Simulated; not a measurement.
A structure of Pb 3C slid on a slip plane off equilibrium:

```xyz
9
Lattice="3.5621 0.0000 0.0000 -1.7810 3.0849 0.0000 0.0000 1.0283 26.1759" Properties=species:S:1:pos:R:3 pbc="T T T"
Pb     0.0000     0.0000     0.0000
Pb     0.0000     2.0566     2.9084
Pb     0.0000     4.1131     5.8169
Pb     0.0000     0.0000     8.7253
Pb     0.0000     2.0566    11.6337
Pb     0.0000     4.1131    14.5421
Pb     0.0000     0.0000    17.4506
Pb     0.0000     2.0566    20.3590
Pb     0.0000     4.1131    23.2674
```

The numbers are results of PBE (plane waves to 420 eV, PAW), not measurements. Spin–orbit coupling is left out. Its k-point mesh 21×21×3, Fermi–Dirac width 0.05 eV.

Problem. What forces act on the atoms (eV/Å, in the order given)?

Solution. 
```json
[
 {"atom": "Pb1", "Fx": "0.000", "Fy": "-0.022", "Fz": "0.120"},
 {"atom": "Pb2", "Fx": "0.000", "Fy": "-0.001", "Fz": "0.009"},
 {"atom": "Pb3", "Fx": "0.000", "Fy": "-0.006", "Fz": "-0.014"},
 {"atom": "Pb4", "Fx": "0.000", "Fy": "0.006", "Fz": "0.003"},
 {"atom": "Pb5", "Fx": "0.000", "Fy": "0.000", "Fz": "0.000"},
 {"atom": "Pb6", "Fx": "0.000", "Fy": "-0.006", "Fz": "-0.003"},
 {"atom": "Pb7", "Fx": "0.000", "Fy": "0.006", "Fz": "0.014"},
 {"atom": "Pb8", "Fx": "0.000", "Fy": "0.001", "Fz": "-0.009"},
 {"atom": "Pb9", "Fx": "0.000", "Fy": "0.022", "Fz": "-0.120"}
]
```
